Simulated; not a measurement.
## MoSe2 with two functionals, two layers a cell, second shifted by a/√3 one way, start P-6m2

Consider MoSe₂ in the 2H-MoS2 type structure (space group P6_3/mmc, No. 194; a = 3.277 Å, c = 12.731 Å; layered, stacked along the Cartesian z axis).

(Cell as relaxed with PBE-D3(BJ).)

Levels (PAW, earlier PAW set): PBE-D3(BJ) (420 eV, no SOC); r2SCAN+rVV10 (500 eV, without spin-orbit coupling).

Each level relaxes its own structure.

```
base                 PBE-D3(BJ)  r2SCAN+rVV10
-------------------  ----------  ------------
volume per atom        19.73 Å³      20.64 Å³
lattice parameter a     3.277 Å       3.305 Å
band gap                0.74 eV       0.98 eV
```

Perturbation: the layers are restacked (two layers a cell, second shifted by a/√3 one way, start P-6m2; a/√3 is a third of the long diagonal of a hexagonal layer's cell, and shifts in brackets are in units of the in-plane vectors) and relaxed.

| quantity | PBE-D3(BJ) | r2SCAN+rVV10 |
|---|---|---|
| gap character (in this cell's own zone, which can be folded) | indirect, Γ → K–Γ (41 % along) | (withheld) |
| shortest interatomic distance | 2.526 Å | (withheld) |
| energy relative to the base (σ→0) | +1 meV/atom | (withheld) |

Task: Predict the r2SCAN+rVV10 column.

Result: 
- gap character (in this cell's own zone, which can be folded), r2SCAN+rVV10: indirect, Γ → k = (0.182, 0.182, 0) in the run's primitive reciprocal basis, which lies on the K–Γ line
- shortest interatomic distance, r2SCAN+rVV10: 2.527 Å
- energy relative to the base (σ→0), r2SCAN+rVV10: +1 meV/atom

The two agree on the gap character: both put the conduction-band minimum on the K–Γ line, and the small difference in its position is within the spacing of the sampled k-points. They also agree on the energy relative to the base. Neither level is exact; r2SCAN+rVV10 is the comparison here, not a measurement.

Stability against distortions was not tested. k-point labels follow each cell's own Brillouin zone.
